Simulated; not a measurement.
The starting structures come from a database of crystals and need not be the phases stable at ambient conditions.

**Evanescent states of CuI (P4/nmm, not sure to be the ambient phase, 4 atoms a cell, 25.1 Å³ an atom, 2 GPa at this level) along the normal of (111)**

Calculation: r2SCAN (plane waves, PAW).

No gap correction and no spin-orbit coupling.

Energies count from the valence-band top; κ is the least over a 6×6 mesh across the current.

```json
[
 {"E (eV)": "0.06", "κ (1/Å)": "0.072", "where": "Γ"},
 {"E (eV)": "0.17", "κ (1/Å)": "0.116", "where": "Γ"},
 {"E (eV)": "0.28", "κ (1/Å)": "0.141", "where": "Γ"},
 {"E (eV)": "0.39", "κ (1/Å)": "0.158", "where": "Γ"},
 {"E (eV)": "0.49", "κ (1/Å)": "(withheld)", "where": "Γ"},
 {"E (eV)": "0.60", "κ (1/Å)": "(withheld)", "where": "Γ"},
 {"E (eV)": "0.71", "κ (1/Å)": "(withheld)", "where": "Γ"},
 {"E (eV)": "0.82", "κ (1/Å)": "(withheld)", "where": "Γ"},
 {"E (eV)": "0.94", "κ (1/Å)": "(withheld)", "where": "Γ"},
 {"E (eV)": "1.04", "κ (1/Å)": "(withheld)", "where": "Γ"},
 {"E (eV)": "1.16", "κ (1/Å)": "(withheld)", "where": "Γ"},
 {"E (eV)": "1.26", "κ (1/Å)": "(withheld)", "where": "Γ"},
 {"E (eV)": "1.38", "κ (1/Å)": "(withheld)", "where": "Γ"},
 {"E (eV)": "1.49", "κ (1/Å)": "(withheld)", "where": "Γ"},
 {"E (eV)": "1.59", "κ (1/Å)": "0.143", "where": "Γ"},
 {"E (eV)": "1.71", "κ (1/Å)": "0.127", "where": "Γ"},
 {"E (eV)": "1.81", "κ (1/Å)": "0.107", "where": "Γ"},
 {"E (eV)": "1.93", "κ (1/Å)": "0.077", "where": "Γ"}
]
```

### Question
What belongs in the gaps?

### Answer

- 0.49, κ (1/Å): 0.169
- 0.60, κ (1/Å): 0.176
- 0.71, κ (1/Å): 0.181
- 0.82, κ (1/Å): 0.183
- 0.94, κ (1/Å): 0.183
- 1.04, κ (1/Å): 0.182
- 1.16, κ (1/Å): 0.178
- 1.26, κ (1/Å): 0.173
- 1.38, κ (1/Å): 0.165
- 1.49, κ (1/Å): 0.156
